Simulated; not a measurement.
Start of a relaxation of fluorite-type NiSi2 (0 0 1) on Si0.5Ge0.5, ordered in pairs of (001) planes (0 0 1), half a monolayer of S at both interfaces (film strained to the substrate, started from cuts of the bulks and a machine-learned relaxation), prepared with a machine-learned potential:

```
CELL_PARAMETERS angstrom
      7.92656     0.00000     0.01442
      0.00000     3.95784    -0.00888
     -2.25371    -1.38791    29.90788
ATOMIC_POSITIONS crystal
  Ge 0.53721 0.01164 0.14072
  Ge 0.03141 0.01022 0.14371
  Ge 0.49498 0.45147 0.01398
  Ge 0.99794 0.48780 0.99406
  Ge 0.58823 0.08172 0.33073
  Ge 0.09036 0.08307 0.33154
  Ge 0.55190 0.53066 0.19124
  Ge 0.04955 0.52819 0.19313
  Ge 0.64974 0.16472 0.52503
  Ge 0.12717 0.10828 0.51671
  Ge 0.59612 0.59996 0.38027
  Ge 0.10578 0.60106 0.38141
  Si 0.77720 0.47592 0.04850
  Si 0.23877 0.47286 0.05166
  Si 0.26363 0.98796 0.09569
  Si 0.77896 0.99197 0.09304
  Si 0.81229 0.54922 0.23992
  Si 0.31469 0.54885 0.23926
  Si 0.32592 0.06515 0.28328
  Si 0.82577 0.06566 0.28393
  Si 0.86192 0.62282 0.42622
  Si 0.36703 0.60853 0.42988
  Si 0.38305 0.12286 0.47370
  Si 0.86601 0.13883 0.46949
  Ni 0.92004 0.55067 0.75032
  Ni 0.44088 0.51740 0.74866
  Ni 0.15209 0.01688 0.67028
  Ni 0.66610 0.97897 0.65879
  Ni 0.98447 0.54181 0.91987
  Ni 0.48133 0.71152 0.90815
  Ni 0.19385 0.05336 0.83073
  Ni 0.70243 0.05134 0.83402
  Si 0.66750 0.50369 0.70368
  Si 0.16159 0.52782 0.70891
  Si 0.90491 0.02732 0.70899
  Si 0.41141 0.00660 0.70827
  Si 0.90461 0.98099 0.61670
  Si 0.40610 0.00094 0.62637
  Si 0.69053 0.46280 0.61652
  Si 0.08707 0.49057 0.62654
  Si 0.73083 0.57188 0.88042
  Si 0.20960 0.57486 0.87853
  Si 0.96923 0.03861 0.88208
  Si 0.45971 0.19049 0.87420
  Si 0.93427 0.05858 0.79367
  Si 0.43939 0.04381 0.79291
  Si 0.69047 0.54443 0.79509
  Si 0.18645 0.54373 0.79245
  S  0.32271 0.49635 0.58441
  S  0.44378 0.92552 0.97335
```

Method: PBE (plane waves to 420 eV, PAW). No spin–orbit coupling; the runs are not spin-polarised. Its k-point mesh 4×7×1, Fermi–Dirac width 0.05 eV.

Held fixed: cell quantities a, b, gamma; free forces relaxed under 0.04 eV/Å.

Task: What does it relax into, and how much energy is released?

Result: The energy falls by 1.491 eV, and the end has space group P1.

```
CELL_PARAMETERS angstrom
      7.92553    -0.00004     0.12889
     -0.00019     3.95783     0.01197
     -1.82133    -1.23052    29.80720
ATOMIC_POSITIONS crystal
  Ge 0.49856 0.94606 0.14345
  Ge 0.99307 0.94404 0.14782
  Ge 0.47682 0.41573 0.01951
  Ge 0.98637 0.47694 0.99710
  Ge 0.52530 0.99916 0.33445
  Ge 0.02973 0.99766 0.33205
  Ge 0.50679 0.46007 0.19334
  Ge 0.00229 0.45856 0.19666
  Ge 0.56723 0.04044 0.51285
  Ge 0.05131 0.13128 0.52551
  Ge 0.53207 0.51404 0.38402
  Ge 0.03874 0.51147 0.38123
  Si 0.76152 0.42090 0.05143
  Si 0.21271 0.41331 0.05611
  Si 0.23031 0.92723 0.10029
  Si 0.74642 0.93339 0.09693
  Si 0.75894 0.47170 0.24263
  Si 0.26576 0.47286 0.24102
  Si 0.27262 0.98573 0.28569
  Si 0.76685 0.98475 0.28727
  Si 0.79736 0.52404 0.42774
  Si 0.28864 0.52212 0.43141
  Si 0.29095 0.03479 0.47683
  Si 0.81634 0.03712 0.47222
  Ni 0.97120 0.59634 0.74972
  Ni 0.48492 0.59867 0.74727
  Ni 0.19310 0.08435 0.66682
  Ni 0.71523 0.05778 0.65651
  Ni 0.99487 0.62560 0.92128
  Ni 0.49704 0.69366 0.91546
  Ni 0.24118 0.10974 0.83368
  Ni 0.74462 0.13083 0.83460
  Si 0.72286 0.57680 0.70076
  Si 0.22227 0.59578 0.70790
  Si 0.95447 0.08425 0.70610
  Si 0.46770 0.08400 0.69972
  Si 0.98105 0.08087 0.60836
  Si 0.55113 0.16058 0.59172
  Si 0.77762 0.56386 0.61173
  Si 0.16615 0.57481 0.62558
  Si 0.74440 0.64502 0.88075
  Si 0.23687 0.62017 0.88055
  Si 0.99898 0.11927 0.88139
  Si 0.50112 0.17937 0.87736
  Si 0.98303 0.10811 0.79259
  Si 0.48757 0.11200 0.79040
  Si 0.73354 0.61751 0.79306
  Si 0.23440 0.60089 0.79225
  S  0.36828 0.58006 0.57922
  S  0.40665 0.89666 0.97868
```
